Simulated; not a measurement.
Consider ZnS in the zinc blende structure (space group F-43m, No. 216; a = 5.443 Å). Axes: x, y, z lie along the cube axes.

All numbers come from Kohn–Sham DFT with the PBE functional, run with PAW and 420 eV plane waves, scalar-relativistic without spin-orbit coupling.

Base values:

- Valley order: Γ 2.02 eV; L along ⟨111⟩ 3.26 eV; X along ⟨100⟩ 3.45 eV
- Pressure: 0.01 GPa

The change: uniaxial strain ε_zz = −2.50 %, all other strain components held at zero, atoms relaxed at fixed cell.

Question: What happens to the valley order?

Answer: The valley order (the lowest conduction-band minima on the path, energy above the VBM, named in the base's zone) becomes Γ 2.07 eV; L along [1-11] 3.25 eV; X along [001] 3.26 eV; X along [100] 3.38 eV (base: Γ 2.02 eV; L along ⟨111⟩ 3.26 eV; X along ⟨100⟩ 3.45 eV).

Question: What does the calculation give for the pressure after the change?

Answer: The pressure (mean of the normal stresses, compression positive) goes up by 1.845 GPa, from 0.01 GPa to 1.85 GPa.

The levels and masses belong to the bands next to the band gap. Whether these cells are dynamically stable was not tested.
